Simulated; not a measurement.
The parent structure is TaN in the rock salt structure (space group Fm-3m, No. 225; relaxed with 0.1 eV smearing).

```yaml
crystal:
  lattice:
    - [0.00000, 2.20876, 2.20876]
    - [2.20876, 0.00000, 2.20876]
    - [2.20876, 2.20876, 0.00000]
  atoms:
    - { symbol: N, position: [0.00000, 0.00000, 0.00000] }
    - { symbol: Ta, position: [0.50000, 0.50000, 0.50000] }
```

Cartesian axes are those of the cell as printed.

Method: PBE/PAW, no spin-orbit coupling.

Strains are applied to the cell and any free atomic positions relax; under biaxial strain the out-of-plane vector relaxes too.

One change was made to it. Results:

```csv
quantity,base,after
"pressure (mean of the normal stresses, compression positive)",0.0 GPa,-4.1 GPa
energy relative to the base (free energy F),0 meV/atom,+3.5 meV/atom
shortest interatomic distance,2.209 Å,2.202 Å
band gap,zero,zero
```

**Question.** Name the change that was made.
A) tensor shear ε_xz = −0.70 %
B) strain tensor (xx, yy, zz, yz, xz, xy) = (−1.02, −0.39, −0.78, +0.17, +0.05, +0.27) %
C) isotropic strain +2.24 %
D) biaxial strain +0.83 %, plane normal [001], relaxed out of plane

**Answer.** D, biaxial strain +0.83 %, plane normal [001], relaxed out of plane. For comparison, the energy relative to the base in the other runs: tensor shear ε_xz = −0.70 % gives +0.4 meV/atom; isotropic strain +2.24 % gives +46 meV/atom; strain tensor (xx, yy, zz, yz, xz, xy) = (−1.02, −0.39, −0.78, +0.17, +0.05, +0.27) % gives +6.0 meV/atom.

Whether these cells are dynamically stable was not tested. All final runs are without spin polarisation. This is not the structure that TaN has at room temperature and ambient pressure.
